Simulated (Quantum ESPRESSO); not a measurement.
## A self-consistent single point of YNi2B2 (C2/c, 10 atoms in the cell) with Quantum ESPRESSO

Level of theory: PBEsol, PSlibrary PAW (PBE) pseudopotentials (plane waves; Quantum ESPRESSO).

Input as run:

```fortran
&CONTROL
  calculation = 'scf'
  prefix = 'run'
  outdir = './work'
  pseudo_dir = './'
  tprnfor = .true.
  tstress = .true.
/
&SYSTEM
  ibrav = 0
  nat = 10
  ntyp = 3
  ecutwfc = 50
  ecutrho = 350
  occupations = 'smearing'
  smearing = 'mp'
  degauss = 0.0147
  input_dft = 'pbesol'
/
&ELECTRONS
  conv_thr = 1.0d-10
  mixing_beta = 0.3
/
ATOMIC_SPECIES
Y     88.9058  Y.pbe-spn-kjpaw_psl.1.0.0.UPF
Ni    58.6934  Ni.pbe-n-kjpaw_psl.1.0.0.UPF
B     10.8100  B.pbe-n-kjpaw_psl.1.0.0.UPF
ATOMIC_POSITIONS {bohr}
Y     5.985700413   -3.800439249    2.569916980
Y     2.119571151    3.800439249    7.709750942
Ni    8.348929338    0.944279083    2.056653161
Ni   -0.243657773   -0.944279083    8.223014761
Ni    3.622471489    0.944279083    3.083180800
Ni    4.482800075   -0.944279083    7.196487122
B    10.422906006   -1.730779637    0.270046876
B    -2.317634442    1.730779637   10.009621046
B     1.548494820   -1.730779637    4.869787085
B     6.556776744    1.730779637    5.409880837
K_POINTS {automatic}
4 4 4  1 1 1
CELL_PARAMETERS {angstrom}
   4.190430000    -2.637170000     0.000000000
   4.190430000     2.637170000     0.000000000
  -4.091735000     0.000000000     5.439766000
```

The program printed (abridged):

```
     file Y.pbe-spn-kjpaw_psl.1.0.0.UPF: wavefunction(s)  4S 4P renormalized
     file Ni.pbe-n-kjpaw_psl.1.0.0.UPF: wavefunction(s)  4S 3D renormalized

     Message from routine setup:
     using ibrav=0 with symmetry is DISCOURAGED, use correct ibrav instead
     G-vector sticks info
     --------------------
     sticks:   dense  smooth     PW     G-vecs:    dense   smooth      PW
     Sum        2191    1257    371                89601    38749    6041

     bravais-lattice index     =            0
     lattice parameter (alat)  =       9.3564  a.u.
     unit-cell volume          =     811.3412 (a.u.)^3
     number of atoms/cell      =           10
     number of atomic types    =            3
     number of electrons       =        74.00
     number of Kohn-Sham states=           44
     kinetic-energy cutoff     =      50.0000  Ry
     charge density cutoff     =     350.0000  Ry
     scf convergence threshold =      1.0E-10
     mixing beta               =       0.3000
     number of iterations used =            8  plain     mixing
     Exchange-correlation= PBESOL
                           (   1   4  10   8   0   0   0)

     crystal axes: (cart. coord. in units of alat)
               a(1) = (   0.846347  -0.532633   0.000000 )
               a(2) = (   0.846347   0.532633   0.000000 )
               a(3) = (  -0.826413   0.000000   1.098677 )

     reciprocal axes: (cart. coord. in units 2 pi/alat)
               b(1) = (  0.590775 -0.938733  0.444374 )
               b(2) = (  0.590775  0.938733  0.444374 )
               b(3) = ( -0.000000  0.000000  0.910186 )

     ./Y.pbe-spn-kjpaw_psl.1.0.0.UPF
     Pseudo is Projector augmented-wave + core cor, Zval = 11.0
     Shape of augmentation charge: PSQ
     Using radial grid of 1223 points,  6 beta functions with:
     Q(r) pseudized with 0 coefficients

     ./Ni.pbe-n-kjpaw_psl.1.0.0.UPF
     Pseudo is Projector augmented-wave + core cor, Zval = 10.0
     Shape of augmentation charge: PSQ
     Using radial grid of 1195 points,  6 beta functions with:
     Q(r) pseudized with 0 coefficients

     ./B.pbe-n-kjpaw_psl.1.0.0.UPF
     Pseudo is Projector augmented-wave + core cor, Zval =  3.0
     Shape of augmentation charge: PSQ
     Using radial grid of 1059 points,  4 beta functions with:
     Q(r) pseudized with 0 coefficients

     atomic species   valence    mass     pseudopotential
     Y                11.00    88.90580     Y ( 1.00)
     Ni               10.00    58.69340     Ni( 1.00)
     B                 3.00    10.81000     B ( 1.00)

      4 Sym. Ops., with inversion, found ( 2 have fractional translation)

   Cartesian axes

     site n.     atom                  positions (alat units)
         1        Y      tau(   1) = (   0.6397433  -0.4061856   0.2746691  )
         2        Y      tau(   2) = (   0.2265368   0.4061856   0.8240074  )
         3        Ni     tau(   3) = (   0.8923219   0.1009232   0.2198122  )
         4        Ni     tau(   4) = (  -0.0260418  -0.1009232   0.8788643  )
         5        Ni     tau(   5) = (   0.3871647   0.1009232   0.3295261  )
         6        Ni     tau(   6) = (   0.4791154  -0.1009232   0.7691505  )
         7        B      tau(   7) = (   1.1139856  -0.1849833   0.0288622  )
         8        B      tau(   8) = (  -0.2477055   0.1849833   1.0698143  )
         9        B      tau(   9) = (   0.1655010  -0.1849833   0.5204760  )
        10        B      tau(  10) = (   0.7007791   0.1849833   0.5782005  )

     number of k points=    20  Methfessel-Paxton smearing, width (Ry)=  0.0147
                       cart. coord. in units 2pi/alat
        k(    1) = (   0.1476936   0.0000000   0.2248669), wk =   0.0625000
        k(    2) = (   0.1476936   0.0000000   0.4524133), wk =   0.0625000
        k(    3) = (   0.1476936   0.0000000  -0.2302261), wk =   0.0625000
   [... 17 lines left out ...]

     Dense  grid:    89601 G-vectors     FFT dimensions: (  60,  60,  80)

     Smooth grid:    38749 G-vectors     FFT dimensions: (  45,  45,  60)

     Initial potential from superposition of free atoms

     starting charge      73.9899, renormalised to      74.0000

     Self-consistent Calculation

     iteration #  1     ecut=    50.00 Ry     beta= 0.30
     Davidson diagonalization with overlap
     ethr =  1.00E-02,  avg # of iterations =  2.0

     total energy              =   -1335.06845267 Ry
     estimated scf accuracy    <       0.98351165 Ry

     iteration #  2     ecut=    50.00 Ry     beta= 0.30
     Davidson diagonalization with overlap
     ethr =  1.33E-03,  avg # of iterations =  2.2

     total energy              =   -1335.14717013 Ry
     estimated scf accuracy    <       0.60035964 Ry

     iteration #  3     ecut=    50.00 Ry     beta= 0.30
     Davidson diagonalization with overlap
     ethr =  8.11E-04,  avg # of iterations =  2.0

     total energy              =   -1335.24364036 Ry
     estimated scf accuracy    <       0.12109654 Ry

   [... 10 blocks of this kind left out ...]

     iteration # 14     ecut=    50.00 Ry     beta= 0.30
     Davidson diagonalization with overlap
     ethr =  5.37E-12,  avg # of iterations =  5.2

     total energy              =   -1335.26570422 Ry
     estimated scf accuracy    <          7.4E-10 Ry

     iteration # 15     ecut=    50.00 Ry     beta= 0.30
     Davidson diagonalization with overlap
     ethr =  1.01E-12,  avg # of iterations =  3.8

     End of self-consistent calculation

          k = 0.1477 0.0000 0.2249 (  4864 PWs)   bands (ev):

   -29.4070 -29.3822  -9.6495  -9.5590  -9.5550  -9.4808  -9.4715  -9.3938
     1.7815   3.2312   5.9137   6.1906   6.9273   7.6371   7.6822   8.1018
     8.6317   8.6873   8.9752   9.3383   9.4032   9.7225   9.7971   9.8136
     9.9367  10.2728  10.2930  10.4938  10.5735  10.5865  10.6127  10.9501
    10.9554  11.2159  11.4781  11.9273  11.9952  12.1197  12.5795  13.4215
    14.0183  14.8084  15.5413  16.5560

          k = 0.1477 0.0000 0.4524 (  4849 PWs)   bands (ev):

   -29.3958 -29.3934  -9.6016  -9.5825  -9.5374  -9.5283  -9.4394  -9.4267
     2.4488   2.4909   5.8885   6.0531   7.0821   7.0999   8.0753   8.2065
     8.5755   8.9048   9.1227   9.3854   9.4180   9.4726   9.7283   9.8151
     9.8787  10.1886  10.3751  10.4515  10.5308  10.5581  10.9332  10.9910
    11.2770  11.4734  11.5614  11.8414  11.8805  12.1356  12.7899  13.1153
    13.7633  14.2738  16.0349  16.1258

   [... 18 blocks of this kind left out ...]

     the Fermi energy is    12.5833 ev

!    total energy              =   -1335.26570422 Ry
     estimated scf accuracy    <          3.4E-11 Ry
     smearing contrib. (-TS)   =      -0.00100654 Ry
     internal energy E=F+TS    =   -1335.26469768 Ry

     The total energy is F=E-TS. E is the sum of the following terms:
     one-electron contribution =     -97.77497105 Ry
     hartree contribution      =     126.02650442 Ry
     xc contribution           =    -212.47644650 Ry
     ewald contribution        =    -404.83912252 Ry
     one-center paw contrib.   =    -746.20066203 Ry

     convergence has been achieved in  15 iterations

     Forces acting on atoms (cartesian axes, Ry/au):

     atom    1 type  1   force =     0.00000000   -0.00168718    0.00000000
     atom    2 type  1   force =     0.00000000    0.00168718    0.00000000
     atom    3 type  2   force =     0.00048542   -0.00055455    0.00132304
     atom    4 type  2   force =    -0.00048542    0.00055455   -0.00132304
     atom    5 type  2   force =    -0.00048542   -0.00055455   -0.00132304
     atom    6 type  2   force =     0.00048542    0.00055455    0.00132304
     atom    7 type  3   force =    -0.00050597   -0.00015733   -0.00131347
     atom    8 type  3   force =     0.00050597    0.00015733    0.00131347
     atom    9 type  3   force =     0.00050597   -0.00015733    0.00131347
     atom   10 type  3   force =    -0.00050597    0.00015733   -0.00131347

     Total force =     0.004784     Total SCF correction =     0.000014

          total   stress  (Ry/bohr**3)                   (kbar)     P=      -30.44
  -0.00020274   0.00000000  -0.00000293          -29.82        0.00       -0.43
   0.00000000  -0.00020752   0.00000000            0.00      -30.53        0.00
  -0.00000293   0.00000000  -0.00021053           -0.43        0.00      -30.97

   JOB DONE.
```

The run converged in 15 iterations.

The starting cell comes from a database of computed structures (which also holds hypothetical and non-ambient phases and stackings), without a prior relaxation at this level. Spin polarisation is off. With a pressure of about -3 GPa the cell is away from its equilibrium volume at this level. The off-diagonal (shear) stress printed here is not reliable, a known fault of such PAW runs with this code.

Cost on one core of a shared machine: roughly 4 min.
